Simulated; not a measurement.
## Effect of tensor shear ε_xy = +0.86 % on MgSe

Consider MgSe in the rock salt structure (space group Fm-3m, No. 225; a = 5.508 Å). Axes: x, y, z lie along the cube axes.

Perturbation: tensor shear ε_xy = +0.86 % (engineering shear γ = 0.0172), atoms relaxed at fixed cell.

Calculations: PBE/PAW, no spin-orbit coupling. Settings: 10×10×10 k-points, 0.05 eV Fermi–Dirac smearing.

| quantity | base | changed | shift |
|---|---|---|---|
| volume per atom | 20.89 Å³ | 20.89 Å³ | 0.00 Å³ |
| space group | Fm-3m (No. 225) | Immm (No. 71) | – |
| energy relative to the base (free energy F) | 0 meV/atom | +0.8 meV/atom | +0.8 meV/atom |
| pressure (mean of the normal stresses, compression positive) | 0.01 GPa | 0.01 GPa | +0.005 GPa |
| band gap | 1.77 eV | 1.68 eV | -0.09 eV |
| gap character | – | indirect, Γ → X | – |
| smallest direct gap | 2.40 eV | 2.32 eV | -0.08 eV |
| valence-band top at Γ (three highest levels, from the VBM) | 0.00, 0.00, 0.00 eV | 0.00, -0.08, -0.16 eV | – |
| stress (xx, yy, zz, yz, xz, xy; compression positive) | – | (0.02, 0.02, 0.00, 0.00, 0.00, -0.73) GPa | – |

Cost of the whole job for the changed cell (relaxation, final SCF and bands): roughly 19 core-seconds.

The cells carry an imposed strain or load. Stability against distortions was not tested. Labels are those of the standard path for the cell's own space group.
